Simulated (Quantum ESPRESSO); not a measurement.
# A short convergence ladder for Mo2N (I4_1/amd, 6 atoms in the cell)

```
Mo2N
1.0
   -2.13417     2.13417     3.98701
    2.13417    -2.13417     3.98701
    2.13417     2.13417    -3.98701
Mo N
4 2
Direct
  0.98696   0.48696   0.50000
  0.23696   0.23696   0.00000
  0.76304   0.76304   0.00000
  0.51304   0.01304   0.50000
  0.25000   0.75000   0.50000
  0.50000   0.50000   0.00000
```

Base method: LDA (PZ), GBRV 1.5 ultrasoft (LDA) pseudopotentials (plane waves; Quantum ESPRESSO).

Base settings: ecutwfc = 40 Ry; ecutrho = 320 Ry; occupations = smearing; smearing = gauss; degauss = 0.0073499 Ry; potentials = {Mo: mo_lda_v1.uspp.F.UPF, N: n_lda_v1.2.uspp.F.UPF}; K_POINTS = automatic 5 5 5 0 0 0; conv_thr = 1e-11 Ry; mixing_beta = 0.5.

**The force threshold of a relaxation**

On Mo2N (Imm2, 6 atoms in the cell): one atom moved by 0.15 angstrom.

In this ladder: calculation = relax; tprnfor = default; tstress = default.

The mesh stays at the base's, so the ladder's end is converged at best in this setting alone.

Only quantities that move along the ladder and can be compared are tabulated.

```csv
forc_conv_thr,free energy less the last step's (meV/atom),largest force left (eV/Å),relaxation steps
0.0078 Ry/bohr,0.46,0.0816,4
0.0019 Ry/bohr,0.00,0.0138,9
0.00078 Ry/bohr,0.00,0.0138,9
3.9e-05 Ry/bohr,0.00,0.0008,12
```

Coarsest forc_conv_thr that holds the largest force left below 0.02 eV/Å, with all finer ones: 0.0019 Ry/bohr, which leaves 0.0138 eV/Å; the step before leaves 0.0816 eV/Å.

Coarsest forc_conv_thr that holds the free energy within 0.2 meV/atom of the last step, with all finer ones: 0.0019 Ry/bohr; the step before is off by 0.46 meV/atom.

On the base run: the starting cell comes from a database of computed structures (which also holds hypothetical and non-ambient phases and stackings), without a prior relaxation at this level. Its lattice was rescaled by up to half a per cent. Spin polarisation is off. In the base run, with a pressure of about -15 GPa the cell is away from its equilibrium volume at this level.
